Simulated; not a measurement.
LaTiO2N (P1, No. 1, 20 atoms in the cell; start mp-754453) was calculated with r²SCAN+rVV10 (PAW).

Run with plane-wave cutoff 560 eV, 6×6×4 k mesh (along the axes of the cell as run), Fermi–Dirac smearing 0.01 eV, no spin polarisation, scalar-relativistic PAW data made under PBE.

Cell (relaxed at this level):

```
LaTiNO2
1.0
    5.58848    -0.03884     0.00766
   -0.07661     5.57751    -0.00327
    0.00526    -0.00960     7.82916
La Ti N O
4 4 4 8
Direct
  0.49853   0.00528   0.77018
  0.50148   0.00659   0.24038
  0.00477   0.49942   0.24190
  0.00591   0.50136   0.76742
  0.51075   0.51003   0.00322
  0.50626   0.50453   0.51336
  0.99287   0.99227   0.00642
  0.00190   0.00070   0.50135
  0.25469   0.75847   0.99221
  0.54843   0.53812   0.74159
  0.74271   0.24079   0.00350
  0.75703   0.74460   0.04881
  0.23486   0.74040   0.49855
  0.23910   0.25453   0.95108
  0.25508   0.23577   0.54574
  0.43852   0.44815   0.25062
  0.74312   0.75962   0.44436
  0.76222   0.25650   0.48539
  0.94576   0.95737   0.73987
  0.05613   0.04546   0.25408
```

Q: What does this level give for the band gap and direct gap at Γ?

A: 
* **band gap**: 0.63 eV (on the SCF k mesh)
* **direct gap at Γ**: 0.65 eV

Note: the cell holds one ordered arrangement of N and O, and the gap can change with that arrangement.

Spin–orbit coupling is not included.

Computed values are for the static lattice.

A start named mp-… is a Materials Project structure, which need not be a measured phase.

The program is a code for electronic structure.
